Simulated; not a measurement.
Effect of uniaxial strain ε_xx = +2.50 % on Ru

Consider Ru in the hcp (Mg type) structure (space group P6_3/mmc, No. 194; a = 2.722 Å, c = 4.294 Å; relaxed with 0.1 eV smearing). Axes: x lies along a and z along c of the hexagonal cell.

Modification: the cell is stretched by 2.50 % along x with no lateral relaxation, atoms relaxed at fixed cell.

Level of theory: PBE (plane waves to 420 eV, PAW, no spin-orbit coupling). Settings: 24×24×14 k-points, 0.1 eV Fermi–Dirac smearing.

The volume per atom goes up by 0.34 Å³ (13.78 Å³ → 14.12 Å³) and the space group becomes Cmcm (No. 63) (base: P6_3/mmc (No. 194)). The shortest interatomic distance goes up by 0.009 bohr to 5.037 bohr and the energy increases by 14 meV/atom. The pressure (mean of the normal stresses, compression positive) goes from zero to -6.9 GPa and the band gap is still zero. The stress (xx, yy, zz, yz, xz, xy; compression positive) comes out as (-12.5, -4.2, -4.0, 0.0, 0.0, 0.0) GPa.

No phonon test of stability was made. All final runs are without spin polarisation.

The program is a code for electronic structure.
